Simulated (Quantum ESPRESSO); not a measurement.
## Input and output of a self-consistent single point for ZnInGaO4 (R3m, 7 atoms in the cell) (Quantum ESPRESSO)

Computed with PBE, GBRV 1.5 ultrasoft (PBE) pseudopotentials (plane waves; Quantum ESPRESSO 7.5).

This input was run:

```fortran
&control
 calculation = 'scf'
 prefix = 'ZnInGaO4'
 outdir = './work'
 pseudo_dir = './'
 tprnfor = .true.
 tstress = .true.
/
&system
 ibrav = 0
 nat = 7
 ntyp = 4
 ecutwfc = 50
 ecutrho = 250
 occupations = 'smearing'
 smearing = 'fermi-dirac'
 degauss = 0.0073499
/
&electrons
 conv_thr = 1.0d-9
/
ATOMIC_SPECIES
In   114.8180  in_pbe_v1.4.uspp.F.UPF
Ga    69.7230  ga_pbe_v1.4.uspp.F.UPF
Zn    65.3800  zn_pbe_v1.uspp.F.UPF
O     15.9990  o_pbe_v1.2.uspp.F.UPF
CELL_PARAMETERS bohr
   3.1712312471     1.8309112142    16.7271640154
  -3.1712312471     1.8309112142    16.7271640154
   0.0000000000    -3.6618224283    16.7271640154
ATOMIC_POSITIONS angstrom
In    0.0000000000    0.0000000000    0.0000000000
Ga    0.0000000000    0.0000000000   20.7898327758
Zn    0.0000000000    0.0000000000    5.7650692242
O     0.0000000000    0.0000000000   23.1505635636
O     0.0000000000    0.0000000000    3.4043384364
O     0.0000000000    0.0000000000   18.7796266944
O     0.0000000000    0.0000000000    7.7752753056
K_POINTS automatic
7 7 7  0 0 0
```

Output, abridged:

```
     Message from routine setup:
     using ibrav=0 with symmetry is DISCOURAGED, use correct ibrav instead
     G-vector sticks info
     --------------------
     sticks:   dense  smooth     PW     G-vecs:    dense   smooth      PW
     Sum        2107    1705    547                38779    27843    5119

     bravais-lattice index     =            0
     lattice parameter (alat)  =      17.1233  a.u.
     unit-cell volume          =     582.7319 (a.u.)^3
     number of atoms/cell      =            7
     number of atomic types    =            4
     number of electrons       =        76.00
     number of Kohn-Sham states=           46
     kinetic-energy cutoff     =      50.0000  Ry
     charge density cutoff     =     250.0000  Ry
     scf convergence threshold =      1.0E-09
     mixing beta               =       0.7000
     number of iterations used =            8  plain     mixing
     Exchange-correlation= SLA  PW   PBE  PBE
                           (   1   4   3   4   0   0   0)

     crystal axes: (cart. coord. in units of alat)
               a(1) = (   0.185200   0.106925   0.976866 )
               a(2) = (  -0.185200   0.106925   0.976866 )
               a(3) = (   0.000000  -0.213850   0.976866 )

     reciprocal axes: (cart. coord. in units 2 pi/alat)
               b(1) = (  2.699785  1.558722  0.341227 )
               b(2) = ( -2.699785  1.558722  0.341227 )
               b(3) = (  0.000000 -3.117444  0.341227 )

     ./in_pbe_v1.4.uspp.F.UPF
     Pseudo is Ultrasoft + core correction, Zval = 13.0
     Using radial grid of  889 points,  6 beta functions with:
     Q(r) pseudized with  6 coefficients,  rinner =    1.400   1.400   1.400
                                                       1.400   1.400

     ./ga_pbe_v1.4.uspp.F.UPF
     Pseudo is Ultrasoft + core correction, Zval = 19.0
     Using radial grid of  871 points,  6 beta functions with:
     Q(r) pseudized with  8 coefficients,  rinner =    1.250   1.250   1.250
                                                       1.250   1.250

     ./zn_pbe_v1.uspp.F.UPF
     Pseudo is Ultrasoft, Zval = 20.0
     Using radial grid of  943 points,  6 beta functions with:
     Q(r) pseudized with  8 coefficients,  rinner =    1.100   1.100   1.100
                                                       1.100   1.100

     ./o_pbe_v1.2.uspp.F.UPF
     Pseudo is Ultrasoft + core correction, Zval =  6.0
     Using radial grid of  737 points,  5 beta functions with:
     Q(r) pseudized with  8 coefficients,  rinner =    0.900   0.900   0.900
                                                       0.900   0.900

     atomic species   valence    mass     pseudopotential
     In               13.00   114.81800     In( 1.00)
     Ga               19.00    69.72300     Ga( 1.00)
     Zn               20.00    65.38000     Zn( 1.00)
     O                 6.00    15.99900     O ( 1.00)

      6 Sym. Ops. (no inversion) found

   Cartesian axes

     site n.     atom                  positions (alat units)
         1        In     tau(   1) = (   0.0000000   0.0000000   0.0000000  )
         2        Ga     tau(   2) = (   0.0000000   0.0000000   2.2943661  )
         3        Zn     tau(   3) = (   0.0000000   0.0000000   0.6362331  )
         4        O      tau(   4) = (   0.0000000   0.0000000   2.5548964  )
         5        O      tau(   5) = (   0.0000000   0.0000000   0.3757028  )
         6        O      tau(   6) = (   0.0000000   0.0000000   2.0725198  )
         7        O      tau(   7) = (   0.0000000   0.0000000   0.8580795  )

     number of k points=    44  Fermi-Dirac smearing, width (Ry)=  0.0073
                       cart. coord. in units 2pi/alat
        k(    1) = (   0.0000000   0.0000000   0.0000000), wk =   0.0058309
        k(    2) = (   0.0000000  -0.4453491   0.0487467), wk =   0.0349854
        k(    3) = (   0.0000000  -0.8906982   0.0974935), wk =   0.0349854
   [... 41 lines left out ...]

     Dense  grid:    38779 G-vectors     FFT dimensions: (  90,  90,  90)

     Smooth grid:    27843 G-vectors     FFT dimensions: (  80,  80,  80)

     Initial potential from superposition of free atoms

     starting charge      73.4999, renormalised to      76.0000

     Self-consistent Calculation

     iteration #  1     ecut=    50.00 Ry     beta= 0.70
     Davidson diagonalization with overlap
     ethr =  1.00E-02,  avg # of iterations =  8.2

     total energy              =    -994.56075313 Ry
     estimated scf accuracy    <     178.49875363 Ry

     iteration #  2     ecut=    50.00 Ry     beta= 0.70
     Davidson diagonalization with overlap
     ethr =  1.00E-02,  avg # of iterations = 15.0

     total energy              =   -1013.76330555 Ry
     estimated scf accuracy    <    1931.75526027 Ry

     iteration #  3     ecut=    50.00 Ry     beta= 0.70
     Davidson diagonalization with overlap
     ethr =  1.00E-02,  avg # of iterations = 11.6

     total energy              =   -1120.62265580 Ry
     estimated scf accuracy    <     245.22501976 Ry

   [... 19 blocks of this kind left out ...]

     iteration # 23     ecut=    50.00 Ry     beta= 0.70
     Davidson diagonalization with overlap
     ethr =  9.95E-12,  avg # of iterations =  2.5

     total energy              =   -1139.79226401 Ry
     estimated scf accuracy    <          1.7E-09 Ry

     iteration # 24     ecut=    50.00 Ry     beta= 0.70
     Davidson diagonalization with overlap
     ethr =  2.18E-12,  avg # of iterations =  2.6

     End of self-consistent calculation

          k = 0.0000 0.0000 0.0000 (  3475 PWs)   bands (ev):

  -113.7400 -85.0745 -85.0745 -85.0102 -67.9529 -67.9304 -67.9304 -10.4613
    -9.5146  -8.1434  -7.6570  -5.7067  -5.7067  -5.3840  -5.3840  -5.0751
    -4.3233  -4.3233  -4.2036  -3.9973  -3.9973   3.0949   3.9402   3.9402
     3.9496   5.0599   5.0599   5.3461   5.5198   5.5198   6.3067   6.7168
     6.7168   7.8955   7.8955   8.1146   9.1423   9.3467   9.3467  11.9393
    13.6286  14.2560  17.8362  17.8362  18.2162  20.4458

          k = 0.0000-0.4453 0.0487 (  3473 PWs)   bands (ev):

  -113.7400 -85.0746 -85.0745 -85.0102 -67.9529 -67.9307 -67.9305 -10.3673
    -9.4351  -8.1625  -7.6257  -5.6730  -5.6718  -5.3995  -5.3863  -5.0878
    -4.2671  -4.1928  -4.1562  -4.0007  -3.9548   3.0326   3.8574   3.9155
     4.0347   4.3091   4.9731   5.1792   5.3872   5.6717   6.0421   6.5547
     6.6934   7.3827   7.8540   8.1862   8.7451   9.1070  10.2774  12.3765
    14.1157  14.8527  16.8734  17.9578  18.2803  19.2859

   [... 42 blocks of this kind left out ...]

     the Fermi energy is     9.5256 ev

!    total energy              =   -1139.79226401 Ry
     estimated scf accuracy    <          3.4E-10 Ry
     smearing contrib. (-TS)   =      -0.00048411 Ry
     internal energy E=F+TS    =   -1139.79177990 Ry

     The total energy is F=E-TS. E is the sum of the following terms:
     one-electron contribution =    -883.01723630 Ry
     hartree contribution      =     485.24157058 Ry
     xc contribution           =    -158.07222364 Ry
     ewald contribution        =    -583.94389055 Ry

     convergence has been achieved in  24 iterations

     Forces acting on atoms (cartesian axes, Ry/au):

     atom    1 type  1   force =     0.00000000   -0.00000000   -0.05498320
     atom    2 type  2   force =     0.00000000    0.00000000    0.03182366
     atom    3 type  3   force =     0.00000000    0.00000000    0.01350067
     atom    4 type  4   force =     0.00000000    0.00000000   -0.05951444
     atom    5 type  4   force =     0.00000000    0.00000000   -0.04528861
     atom    6 type  4   force =     0.00000000    0.00000000    0.06504719
     atom    7 type  4   force =     0.00000000    0.00000000    0.04941474

     Total force =     0.128391     Total SCF correction =     0.000046

          total   stress  (Ry/bohr**3)                   (kbar)     P=      -15.87
  -0.00001928  -0.00000000   0.00000000           -2.84       -0.00        0.00
  -0.00000000  -0.00001928   0.00000000           -0.00       -2.84        0.00
  -0.00000000   0.00000000  -0.00028506           -0.00        0.00      -41.93

   JOB DONE.
```

The run converged in 24 iterations.

The starting cell was generated: these elements placed on a structure prototype, without a prior relaxation; it need not be a known phase or ordering of this composition. Its lattice was rescaled by a random factor within 2.5 % of one. Forces in this geometry exceed 1 eV/Å. The run gives no clean gap (levels at the Fermi energy touch, overlap or are partly filled at this smearing), which alone does not show that the compound is a metal.

Cost on one core of a shared machine: roughly 20 min.
